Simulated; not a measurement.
MoSe2 (2H layers), cell Mo32Se64, begun in the crystal structure [in the run: it stayed crystalline; mean temperature 1120 K (target 1170 K); under uneven stress (diagonal components 1.4 GPa apart)]; MD at a mean temperature of 1120 K and a mean pressure of -0.2 GPa, 2.4 ps sampled (in preparation the cell's angles were held), k-points: Γ only, no spin polarisation or spin-orbit coupling.

Prepared at the same level. On the run's last frame a denser k-mesh moved the forces by 0.040 eV/Å rms, the static pressure by -0.34 GPa and the free energy by -16 meV/atom, which is about how far such values are converged. Warnings of the run: datasets by core, stress scf threshold loose, symmetry auto disabled.

Give the Mo-Se-Mo angle; first peak of g(Mo-Mo) at the level PBE + D3(BJ), large-core Se.


The Mo-Se-Mo angle is mean 81°, spread 5°, most frequent near 82° and the first peak of g(Mo-Mo) is 3.30 Å, height 7.4.
